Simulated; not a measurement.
**BeS, response to strain**

The reference is BeS in the zinc blende structure (space group F-43m, No. 216; a = 4.796 Å). Axes: x, y, z lie along the cube axes.

Strains are applied to the cell and any free atomic positions relax; under biaxial strain the out-of-plane vector relaxes too.

Calculations: Kohn–Sham DFT with the LDA functional, run with PAW and 420 eV plane waves, without spin-orbit coupling.

Candidates:
(a) biaxial strain −2.08 %, plane normal [111], relaxed out of plane
(b) biaxial strain +1.67 %, plane normal [111], relaxed out of plane
(c) biaxial strain +1.25 %, plane normal [111], relaxed out of plane
(d) biaxial strain −0.42 %, plane normal [111], relaxed out of plane

Notes on the quantities. in-plane stress: mean in-plane stress (compression positive).

Question: Order them by in-plane stress, highest first.

Answer: (a) biaxial strain −2.08 %, plane normal [111], relaxed out of plane (+5.5 GPa), (d) biaxial strain −0.42 %, plane normal [111], relaxed out of plane (+1.0 GPa), (c) biaxial strain +1.25 %, plane normal [111], relaxed out of plane (-2.9 GPa), (b) biaxial strain +1.67 %, plane normal [111], relaxed out of plane (-3.8 GPa)

Whether these cells are dynamically stable was not tested.
